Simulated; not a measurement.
MgS under load (space group I4/mmm), the program with r2SCAN with spin-orbit coupling, rigid bands. Condition of this run: uniaxial stress zz = -2 GPa (compression positive) (the target of the relaxation). Band gap 3.34 eV, N_c = 1.16e19 cm⁻³ and N_v = 3.32e19 cm⁻³ at 300 K, conductivity masses along z (a = (0.00, 2.59, 2.65) Å; b = (2.59, 0.00, 2.65) Å; c = (2.59, 2.59, 0.00) Å) of 0.321 mₑ (electrons) and 0.950 mₑ (holes). Take k_BT = 0.02585 eV.

**Question.** A film of it is 3 nm thick, with its normal along the direction named. Estimate the confinement energies in an infinite well.

**Answer.** ħ²π²/(2m t²) = 0.376 eV·nm²/(m/mₑ × t²) gives 130 meV for electrons and 44.0 meV for holes, so the gap would widen to about 3.51 eV. Finite barriers and nonparabolic bands lower this, and with several valleys or bands the heaviest mass along the normal sets the lowest level, not this average.

**Question.** What thermal injection velocity √(2k_BT/πm) limits a ballistic channel along the direction named?

**Answer.** 9.50e6 cm/s for electrons and 5.52e6 cm/s for holes, a ratio of √(m_h/m_e) = 1.72, for dilute carriers.

**Question.** Find the intrinsic carrier density and the intrinsic Fermi level.

**Answer.** n_i = √(N_c N_v) exp(−E_g/2k_BT) = 1.96e19 × exp(−64.60) = 1.7e-9 cm⁻³. The level lies (k_BT/2) ln(N_v/N_c) = 14 meV from mid-gap (positive towards the conduction band). Each 0.1 eV added to the gap lowers n_i by a factor of 6.9.

Rigid bands with the computed gap; masses take one relaxation time for all states.
